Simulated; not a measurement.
```yaml
crystal:
  lattice:
    - [4.69647, 0.00000, 0.00000]
    - [0.00000, 6.62475, 0.00000]
    - [0.00000, 0.00000, 28.43265]
  atoms:
    - { symbol: Sn, position: [0.00000, 0.03965, 0.00000] }
    - { symbol: Sn, position: [0.50000, 0.27438, 0.00000] }
    - { symbol: Ag, position: [0.50000, 0.45033, 0.08485] }
    - { symbol: I, position: [0.00000, 0.74553, 0.08530] }
    - { symbol: Ag, position: [0.00000, 0.99984, 0.16696] }
    - { symbol: I, position: [0.50000, 0.24897, 0.17344] }
    - { symbol: Ag, position: [0.50000, 0.50687, 0.25478] }
    - { symbol: I, position: [0.00000, 0.75465, 0.25149] }
    - { symbol: Ag, position: [0.00000, 0.00180, 0.33437] }
    - { symbol: I, position: [0.50000, 0.25148, 0.33595] }
    - { symbol: Ag, position: [0.50000, 0.50387, 0.41804] }
    - { symbol: I, position: [0.00000, 0.75289, 0.41732] }
    - { symbol: Ag, position: [0.00000, 0.00197, 0.50000] }
    - { symbol: I, position: [0.50000, 0.25153, 0.50000] }
    - { symbol: Ag, position: [0.50000, 0.50387, 0.58196] }
    - { symbol: I, position: [0.00000, 0.75289, 0.58268] }
    - { symbol: Ag, position: [0.00000, 0.00180, 0.66563] }
    - { symbol: I, position: [0.50000, 0.25148, 0.66405] }
    - { symbol: Ag, position: [0.50000, 0.50687, 0.74522] }
    - { symbol: I, position: [0.00000, 0.75465, 0.74851] }
    - { symbol: Ag, position: [0.00000, 0.99984, 0.83304] }
    - { symbol: I, position: [0.50000, 0.24897, 0.82656] }
    - { symbol: Ag, position: [0.50000, 0.45033, 0.91515] }
    - { symbol: I, position: [0.00000, 0.74553, 0.91470] }
```

These are PBE (plane waves to 420 eV, PAW) values and carry that method's errors. Spin–orbit coupling is left out; with elements this heavy it can move edges by tenths of an eV. Its k-point mesh 7×5×1, Fermi–Dirac width 0.01 eV.

This cell holds two materials in layers. Name them, and give its gap.

A (110) superlattice of 1 layers of Sn and 11 of AgI (both in the zinc blende type), in-plane lattice that of InSb; the cell holds Sn2Ag11I11 (AgI held in this type, which need not be the stable form); the substrate's cell, relaxed on its own mesh, departs from cubic by 0.3 %.
- strain of bulk Sn held on this lattice, in plane and along the normal = -0.25 and -0.50 %, then +0.45 %
- PBE gap of the superlattice over the mesh and listed points off it = 0.12 eV
